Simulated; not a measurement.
rock salt CaSe, (110) cell, strained to PbSe (held in plane at the lattice of PbSe): strain +4.39 and +4.32 % in plane, -2.36 % along the normal after relaxing.

```
CELL_PARAMETERS angstrom
      4.39734     0.00000     0.00000
      0.00000     6.21457     0.00000
      0.00000     0.00000     4.11310
ATOMIC_POSITIONS crystal
  Ca 0.00000 0.00000 0.00000
  Se 0.00000 0.50000 0.00000
  Ca 0.50000 0.50000 0.50000
  Se 0.50000 0.00000 0.50000
```

Methods: PBE (plane waves to 420 eV, PAW); PBE with spin-orbit coupling (plane waves to 420 eV, PAW); HSE06 (plane waves to 420 eV, PAW); HSE06 with spin-orbit coupling (plane waves to 420 eV, PAW). Geometries and values that name no level are of the first. Values not marked SOC have no spin–orbit coupling; PBE gaps are too small against experiment. Its k-point mesh 7×5×8, Fermi–Dirac width 0.01 eV. HSE06 ran on meshes of its own (5×3×5, 4×3×4); its edges and gaps are taken over the mesh and over extra points off it, mostly where PBE has its edges.

All levels ran on one geometry.

```json
[
 {"level": "PBE", "mesh": "7×5×8", "gap (eV)": "1.98", "valence edge over the mean potential (eV)": "1.94", "conduction edge (eV)": "3.92"},
 {"level": "HSE06", "mesh": "5×3×5", "gap (eV)": "[?]", "valence edge over the mean potential (eV)": "[?]", "conduction edge (eV)": "[?]"},
 {"level": "PBE+SOC", "mesh": "7×5×8", "gap (eV)": "1.91", "valence edge over the mean potential (eV)": "2.01", "conduction edge (eV)": "3.92"},
 {"level": "HSE06+SOC", "mesh": "4×3×4", "gap (eV)": "[?]", "valence edge over the mean potential (eV)": "[?]", "conduction edge (eV)": "[?]"}
]
```

Fill in the missing entries.


- HSE06, gap (eV): 2.94
- HSE06, valence edge over the mean potential (eV): 1.39
- HSE06, conduction edge (eV): 4.32
- HSE06+SOC, gap (eV): 2.86
- HSE06+SOC, valence edge over the mean potential (eV): 1.47
- HSE06+SOC, conduction edge (eV): 4.33
